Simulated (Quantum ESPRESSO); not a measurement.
Quantum ESPRESSO run on BeO (P6_3mc, 12 atoms in the cell): self-consistent single point.

Method of the run: PBEsol, GBRV 1.5 ultrasoft (PBESOL) pseudopotentials (plane waves; Quantum ESPRESSO 7.5).

```
BeO
1.0
    2.77532     0.00000     0.00000
   -1.38766     2.40350     0.00000
    0.00000     0.00000    13.61839
Be O
6 6
Direct
  0.00000   0.00000   0.00000
  0.00000   0.00000   0.50000
  0.66667   0.33333   0.83325
  0.33333   0.66667   0.33325
  0.66667   0.33333   0.16650
  0.33333   0.66667   0.66650
  0.00000   0.00000   0.87460
  0.00000   0.00000   0.37460
  0.66667   0.33333   0.70785
  0.33333   0.66667   0.20785
  0.66667   0.33333   0.04150
  0.33333   0.66667   0.54150
```

Reference input (self-consistent single point, DFT, PBEsol, plane waves, GBRV 1.5 ultrasoft (PBESOL) pseudopotentials): ecutwfc = 40 Ry; ecutrho = 200 Ry; occupations = smearing; smearing = methfessel-paxton; degauss = 0.0036749 Ry; potentials = {Be: be_pbesol_v1.4.uspp.F.UPF, O: o_pbesol_v1.2.uspp.F.UPF}; K_POINTS = automatic 9 9 2 0 0 0; conv_thr = 1e-08 Ry. This run's input differs from it in these lines:

```diff
@@ -13,3 +13,3 @@
   ecutwfc = 40,
-  ecutrho = 200,
+  ecutrho = 240,
   occupations = 'smearing',
```

Log, with long lists cut:

```
     Self-consistent Calculation

     iteration #  1     ecut=    40.00 Ry     beta= 0.70

     total energy              =    -362.88536176 Ry
     estimated scf accuracy    <       1.54583175 Ry

     iteration #  2     ecut=    40.00 Ry     beta= 0.70

     total energy              =    -363.34632514 Ry
     estimated scf accuracy    <       1.08862199 Ry

     iteration #  3     ecut=    40.00 Ry     beta= 0.70

     total energy              =    -363.52007564 Ry
     estimated scf accuracy    <       0.01160154 Ry

   [... 10 blocks of this kind left out ...]

     iteration # 14     ecut=    40.00 Ry     beta= 0.70

     total energy              =    -363.52526844 Ry
     estimated scf accuracy    <       0.00000003 Ry

     iteration # 15     ecut=    40.00 Ry     beta= 0.70
     End of self-consistent calculation

     the Fermi energy is    10.1325 ev

!    total energy              =    -363.52526845 Ry
     estimated scf accuracy    <          2.3E-10 Ry
     smearing contrib. (-TS)   =       0.00000000 Ry
     internal energy E=F+TS    =    -363.52526845 Ry

     convergence has been achieved in  15 iterations

     Forces acting on atoms (cartesian axes, Ry/au):

     atom    1 type  1   force =     0.00000000    0.00000000   -0.00278897
     atom    2 type  1   force =    -0.00000000   -0.00000000   -0.00278897
     atom    3 type  1   force =     0.00000000    0.00000000    0.00205867
     atom    4 type  1   force =     0.00000000   -0.00000000    0.00205867
     atom    5 type  1   force =     0.00000000    0.00000000    0.00099006
   [... lines left out ...]

     Total force =     0.005847     Total SCF correction =     0.000030

          total   stress  (Ry/bohr**3)                   (kbar)     P=     -176.90
  -0.00117752   0.00000000   0.00000000         -173.22        0.00        0.00
   0.00000000  -0.00117752   0.00000000            0.00     -173.22        0.00
   0.00000000   0.00000000  -0.00125249            0.00        0.00     -184.25

   JOB DONE.
```

The run converged in 15 iterations. Against the reference run the free energy is nearly the same (within 1 meV/atom), the pressure moves little (-17.68 to -17.69 GPa), the largest force goes from 0.064 to 0.072 eV/Å and the gap on the mesh stays at 6.528 eV.

The starting cell was generated: these elements placed on a structure prototype, without a prior relaxation; it need not be a known phase or ordering of this composition. Its lattice was rescaled by a random factor within 2.5 % of one.

Cost on one core of a shared machine: roughly 50 s.
